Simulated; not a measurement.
Relaxed 32-atom cells of (Ga,In)As in the zinc blende type, of low symmetry and near-random order, with the end members in the same type and cell. Here −b is the interaction parameter Ω of a regular solution. Left out are ordered and sheared cells and those that changed their type; one cell stands for each fraction.

Level of theory: PBE (plane waves to 420 eV, PAW). Scalar-relativistic, without spin–orbit coupling; PBE gaps are too small against experiment.

```tsv
cell	fraction of In	mixing enthalpy (meV a mixed site)
GaAs	0	0
Ga3InAs4	0.2500	withheld
Ga5In3As8	0.3750	32
GaInAs2	0.5000	30
Ga3In5As8	0.6250	28
GaIn3As4	0.7500	21
InAs	1	0
```

**Question.** Fit y = y0 + (y1 − y0) x − b x (1 − x), with y0 and y1 the end rows to the rows shown by least squares, with x the second column and y the third, and predict the withheld row.

**Answer.** The fit gives b = -123, with a root-mean-square miss of 1.6 on the rows shown. At x = 0.2500 it predicts 23; the run gives 24, a miss of -1.
